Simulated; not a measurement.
**CdSe: tensor shear ε_xy = +1.71 %**

Start from CdSe in the zinc blende structure (space group F-43m, No. 216; a = 6.0816 Å). Axes: x, y, z lie along the cube axes.

The change: tensor shear ε_xy = +1.71 % (engineering shear γ = 0.0342), atoms relaxed at fixed cell.

Computed with PBEsol (plane waves to 420 eV, PAW, no SOC). k-mesh 9×9×9 (Γ-centred); smearing 0.05 eV (Fermi–Dirac).

```json
[
 {"quantity": "volume per atom", "base": "28.12 Å³", "changed": "28.11 Å³", "shift": "-0.01 Å³"},
 {"quantity": "energy relative to the base (free energy F)", "base": "0 meV/atom", "changed": "+2.3 meV/atom", "shift": "+2.3 meV/atom"},
 {"quantity": "band gap", "base": "0.48 eV", "changed": "0.40 eV", "shift": "-0.08 eV"},
 {"quantity": "gap character", "base": "direct at Γ", "changed": "direct at Γ", "shift": "–"},
 {"quantity": "valence-band top at Γ (three highest levels, from the VBM)", "base": "0.00, 0.00, 0.00 eV", "changed": "0.00, -0.09, -0.15 eV", "shift": "–"},
 {"quantity": "largest internal atomic displacement", "base": "–", "changed": "0.022 Å", "shift": "–"},
 {"quantity": "stress (xx, yy, zz, yz, xz, xy; compression positive)", "base": "–", "changed": "(-0.01, -0.01, -0.01, 0.00, 0.00, -0.77) GPa", "shift": "–"}
]
```

Final structure:

```xyz
2
Lattice="0.0520 3.0408 3.0408 3.0408 0.0520 3.0408 3.0928 3.0928 0.0000" Properties=species:S:1:pos:R:3 pbc="T T T"
Cd     0.0000     0.0000     0.0221
Se     1.5464     1.5464     1.4983
```

Cost of the whole job for the changed cell (relaxation, final SCF and bands): very roughly 60 core-seconds.

The cells carry an imposed strain or load. No phonon test of stability was made. Labels are those of the standard path for the cell's own space group.

The program is a first-principles code.
